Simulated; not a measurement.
**Ge₂Sb₂Te₅ (model structure, started from the Ge2Sb2Te5-Petrov type, P-3m1, No. 164, 9 atoms in the cell): properties by level of theory**

```json
[
 {"level (code)": "PBE", "lattice constant a (Å)": "4.265", "lattice parameter c (Å)": "18.041", "enthalpy of formation (eV/atom)": "-0.091"},
 {"level (code)": "PBEsol", "lattice constant a (Å)": "(withheld)", "lattice parameter c (Å)": "17.100", "enthalpy of formation (eV/atom)": "-0.090"},
 {"level (code)": "PBE-D3(BJ)", "lattice constant a (Å)": "4.233", "lattice parameter c (Å)": "17.437", "enthalpy of formation (eV/atom)": "-0.104"}
]
```

**Question.** Complete the blanks.

**Answer.** 
- PBEsol, lattice constant a (Å): 4.202

Caveats: a distance lies near a switch of the dispersion term, which can move the cell (PBE-D3(BJ)); the relaxation could not lower the start's symmetry, so the cell can be a saddle point above a distorted one (PBE). The program's density-functional and Hartree–Fock values are scalar-relativistic unless marked +SOC, with PAW data made under PBE.

The model has the Petrov stacking, one of the layer orders proposed for Ge₂Sb₂Te₅, with Ge next to the gap between the blocks and Sb inside them. The same stacking is filed in the Materials Project as mp-3534. The cell can be a saddle point held by its symmetry.
